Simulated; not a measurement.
Here is the system:

End structure of the (111) surface of spinel ZnGa2O4 in its 1x1 cell (cut with top plane Zn, bottom plane Zn), relaxed from an ideal cut (the real face may reconstruct), outermost plane spacing 0.67 Å in the ideal cut (one of several cuts of this face), with 0.5 Zn, 2 O a cell over the bulk's ratio:

```yaml
crystal:
  lattice:
    - [5.97378, 0.00000, 0.00000]
    - [-2.98689, 5.17345, 0.00000]
    - [0.00000, 0.00000, 29.50000]
  atoms:
    - { symbol: Zn, position: [0.33333, 0.66667, 0.28618] }
    - { symbol: O, position: [0.51038, 0.48962, 0.29731] }
    - { symbol: O, position: [0.51038, 0.02076, 0.29731] }
    - { symbol: O, position: [0.97924, 0.48962, 0.29731] }
    - { symbol: O, position: [0.00000, 0.00000, 0.30201] }
    - { symbol: Ga, position: [0.83235, 0.16765, 0.33267] }
    - { symbol: Ga, position: [0.83235, 0.66471, 0.33267] }
    - { symbol: Ga, position: [0.33529, 0.16765, 0.33267] }
    - { symbol: O, position: [0.66667, 0.33333, 0.36968] }
    - { symbol: O, position: [0.69548, 0.84774, 0.37485] }
    - { symbol: O, position: [0.15226, 0.30452, 0.37485] }
    - { symbol: O, position: [0.15226, 0.84774, 0.37485] }
    - { symbol: Zn, position: [0.33333, 0.66667, 0.39725] }
    - { symbol: Ga, position: [0.00000, 0.00000, 0.41684] }
    - { symbol: Zn, position: [0.66667, 0.33333, 0.43708] }
    - { symbol: O, position: [0.84855, 0.15145, 0.46060] }
    - { symbol: O, position: [0.84855, 0.69709, 0.46060] }
    - { symbol: O, position: [0.30291, 0.15145, 0.46060] }
    - { symbol: O, position: [0.33333, 0.66667, 0.46472] }
    - { symbol: Ga, position: [0.16667, 0.83333, 0.50000] }
    - { symbol: Ga, position: [0.16667, 0.33333, 0.50000] }
    - { symbol: Ga, position: [0.66667, 0.83333, 0.50000] }
    - { symbol: O, position: [0.00000, 0.00000, 0.53528] }
    - { symbol: O, position: [0.03042, 0.51521, 0.53940] }
    - { symbol: O, position: [0.48479, 0.96958, 0.53940] }
    - { symbol: O, position: [0.48479, 0.51521, 0.53940] }
    - { symbol: Zn, position: [0.66667, 0.33333, 0.56292] }
    - { symbol: Ga, position: [0.33333, 0.66667, 0.58316] }
    - { symbol: Zn, position: [0.00000, 0.00000, 0.60275] }
    - { symbol: O, position: [0.18107, 0.81893, 0.62515] }
    - { symbol: O, position: [0.18107, 0.36215, 0.62515] }
    - { symbol: O, position: [0.63785, 0.81893, 0.62515] }
    - { symbol: O, position: [0.66667, 0.33333, 0.63032] }
    - { symbol: Ga, position: [0.50097, 0.49903, 0.66733] }
    - { symbol: Ga, position: [0.50097, 0.00193, 0.66733] }
    - { symbol: Ga, position: [0.99807, 0.49903, 0.66733] }
    - { symbol: O, position: [0.33333, 0.66667, 0.69799] }
    - { symbol: O, position: [0.35409, 0.17704, 0.70269] }
    - { symbol: O, position: [0.82296, 0.64591, 0.70269] }
    - { symbol: O, position: [0.82296, 0.17704, 0.70269] }
    - { symbol: Zn, position: [0.00000, 0.00000, 0.71383] }
```

Model: 41-atom slab, Ga11O24Zn6, 13.4 Å thick at the start, 5x5x1 mesh, Fermi-Dirac 0.025 eV, dipole correction, all atoms relaxed; symmetry of the start imposed; spin-polarised from one start with parallel moments (other orders not tried), ending with about 3.0 μB a cell, a value that depends on the mesh; orders that need a larger cell were not tried, no spin-orbit, no U. The slab shows no gap over 0.04 eV on its mesh.

Question: What is the computed ionisation potential (bulk valence edge below the top vacuum level) (PBE run with an electronic-structure code)?

Answer: 6.94 eV

Question: What work function of the top face does PBE give?

Answer: 6.84 eV
